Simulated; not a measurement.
Surface: alpha-Al2O3(0001), fully hydroxylated, (sqrt3 x sqrt3)R30 cell, 3 oxygen layers, lowest OH layer fixed; cell 8.3 x 8.3 Å at 120°; about 4 Å between the outer oxygen layers, 18 atoms held. Level of theory: PBE-D3(BJ) (plane waves to 420 eV, PAW). k mesh 1 x 1 x 1. The slab states were run without spin polarisation. No Hubbard U. A thicker slab, a larger cell or a denser mesh can move such energies by a tenth of an eV or more. Energies are static: no zero-point or thermal part. Each state was relaxed from one prepared geometry.

End state of this step: H2O attacks the fragment of MoF6 (once exchanged) and HF forms. Atoms near the product:

| atom | x (Å) | y (Å) | z (Å) |
|---|---|---|---|
| O(0) | 0.721 | 1.321 | 6.164 |
| O(1) | -1.817 | 2.874 | 6.149 |
| O(5) | -1.589 | 0.065 | 6.165 |
| O(7) | -4.059 | 1.285 | 6.149 |
| Al(9) | -2.461 | 1.403 | 5.314 |
| H(48) | 0.728 | 1.057 | 7.102 |
| H(49) | -0.851 | 2.883 | 6.311 |
| H(50) | -3.148 | -1.263 | 6.256 |
| H(53) | -1.480 | 0.227 | 7.122 |
| H(55) | -4.605 | 2.089 | 6.200 |
| H(56) | 0.601 | -1.120 | 7.127 |
| Mo(a0) | -4.001 | 4.339 | 8.595 |
| F(a1) | -1.645 | 0.851 | 8.816 |
| F(a2) | -2.113 | 4.512 | 8.749 |
| F(a3) | -3.636 | 2.463 | 8.698 |
| F(a4) | -4.055 | 6.177 | 8.818 |
| F(a5) | -4.244 | 4.235 | 10.477 |
| O(d0) | -5.930 | 4.120 | 8.582 |
| H(d1) | -2.392 | 1.455 | 8.795 |
| H(d2) | -6.364 | 4.134 | 9.455 |

Problem. What energy does it take to move HF into the gas, one a cell, with the surface relaxed behind it, and what are its closest contacts before it leaves?

Solution. 0.65 eV. Its closest contacts to the rest of the cell: H(d1)...F(a3) 1.60 Å, F(a1)...H(53) 1.81 Å, H(d1)...H(53) 2.27 Å.
